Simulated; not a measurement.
System: spinel CdAl₂O₄. Method: PBE (PAW).

Numerical settings: plane-wave cutoff 500 eV, 8×8×8 k mesh, Fermi–Dirac smearing 0.05 eV, scalar-relativistic PAW data made under PBE.

Cell (relaxed at this level):

Al2CdO4 is taken in the cubic space group Fd-3m, origin choice 1 (No. 227), the spinel structure, Pearson symbol cF56. Conventional cell: a = 8.4650 Å, b = 8.4650 Å, c = 8.4650 Å, α = 90.00°, β = 90.00°, γ = 90.00°. Al on 16c sees 6 O at 1.960 Å (octahedral). Cd on 8b is surrounded by 4 O at 2.129 Å (tetrahedral). O on 32e is surrounded by 3 Al at 1.960 Å and 1 Cd at 2.129 Å (tetrahedral). (Neighbours: up to the widest gap in distance over summed covalent radii, below 1.35, at either atom; cation-cation and far metal-metal contacts left out.)
(The calculation used a cell of 14 atoms; values per cell refer to that cell.)

### Question
Give the computed band gap.

### Answer

band gap: 2.69 eV (on the SCF k mesh)

Spin–orbit coupling is not included.

Computed values are for the static lattice.

The program is an electronic-structure code.
